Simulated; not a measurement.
## Several settings converged on Ge₂Pt (Pnnm, 6 atoms in the cell)

```xyz
6
Lattice="5.7239 0.0000 0.0000 0.0000 6.2030 0.0000 0.0000 0.0000 2.9798" Properties=species:S:1:pos:R:3 pbc="T T T"
Ge     4.7531     2.3149     0.0000
Ge     0.9708     3.8880     0.0000
Ge     1.8911     0.7865     1.4899
Ge     3.8328     5.4164     1.4899
Pt     0.0000     0.0000     0.0000
Pt     2.8619     3.1015     1.4899
```

Base method: LDA (PW92), default PAW files made with PBE (plane waves).

Base settings: basis.ecutwfc = 420 eV; kpoints.mp_grid.grid = 5 5 9; hamiltonian.xc = lda; hamiltonian.pseudopotentials = {kind: paw} (the program's default PAW files); scf.occupations.method = fermi_dirac; scf.occupations.width = 0.1 eV.

Core times come from one kind of shared machine, to one figure; runs under 30 s give none.

**Zone-centre phonons against the cutoff**

In this ladder: phonons.method = dfpt.

The mesh stays at the base's, so the ladder's end is converged at best in this setting alone.

Frequencies are those of the unrelaxed cell, without the LO-TO term of polar crystals.

Only quantities that move along the ladder and can be compared are tabulated.

| basis.ecutwfc | highest zone-centre frequency (cm⁻¹) | lowest optical frequency (cm⁻¹) | core time / last (rough) |
|---|---|---|---|
| 210 eV | 262.4 | 84.2 | 0.3 |
| 250 eV | 247.3 | 73.2 | 0.2 |
| 295 eV | 239.8 | 75.8 | 0.3 |
| 420 eV | 244.5 | 77.1 | 0.5 |
| 630 eV | 244.5 | 77.1 | 1 |

Coarsest basis.ecutwfc that holds the highest zone-centre frequency within 1 cm⁻¹ of the last step, with all finer ones: 420 eV; the step before is off by 4.6 cm⁻¹.

Coarsest basis.ecutwfc that holds the lowest optical frequency within 2 cm⁻¹ of the last step, with all finer ones: 295 eV, at about 0.3 of the last step's time; the step before is off by 3.8 cm⁻¹.

**Zone-centre phonons against the mesh**

In this ladder: phonons.method = dfpt.

Frequencies are those of the unrelaxed cell, without the LO-TO term of polar crystals.

Only quantities that move along the ladder and can be compared are tabulated.

```tsv
kpoints.mp_grid.grid	highest zone-centre frequency (cm⁻¹)	lowest optical frequency (cm⁻¹)	core time / last (rough)
2 2 3	228.0	65.5	0.07
3 2 5	255.6	76.7	0.05
4 4 7	242.8	76.8	0.2
6 5 11	243.7	77.0	0.6
7 7 13	244.5	77.5	1
```

Coarsest kpoints.mp_grid.grid that holds the highest zone-centre frequency within 5 cm⁻¹ of the last step, with all finer ones: 4 4 7, at about 0.2 of the last step's time; the step before is off by 11 cm⁻¹.

Coarsest kpoints.mp_grid.grid that holds the lowest optical frequency within 10 cm⁻¹ of the last step, with all finer ones: 3 2 5, at about 0.05 of the last step's time; the step before is off by 12 cm⁻¹.

**The force threshold of a relaxation**

On Ge₂Pt (Pm, 6 atoms in the cell): one atom moved by 0.15 angstrom.

In this ladder: relax = atoms.

The mesh stays at the base's, so the ladder's end is converged at best in this setting alone.

Only quantities that move along the ladder and can be compared are tabulated.

| relax.f_tol | largest force left (eV/Å) | relaxation steps | core time / last (rough) |
|---|---|---|---|
| 0.2 eV/Å | 0.0119 | 3 | 0.4 |
| 0.05 eV/Å | 0.0122 | 4 | 0.3 |
| 0.02 eV/Å | 0.0126 | 4 | 0.3 |
| 0.005 eV/Å | 0.0003 | 5 | 0.4 |
| 0.001 eV/Å | 0.0003 | 6 | 1 |

Coarsest relax.f_tol that holds the largest force left within 0.01 eV/Å of the last step, with all finer ones: 0.005 eV/Å, at about 0.4 of the last step's time; the step before is off by 0.012 eV/Å.

On the base run: the starting cell comes from a database of computed structures (which also holds hypothetical and non-ambient phases and stackings), without a prior relaxation at this level. Its lattice was rescaled by up to half a per cent. Spin polarisation is off. In the base run, with a pressure of about -4 GPa the cell is away from its equilibrium volume at this level.

Keys are those of the program.
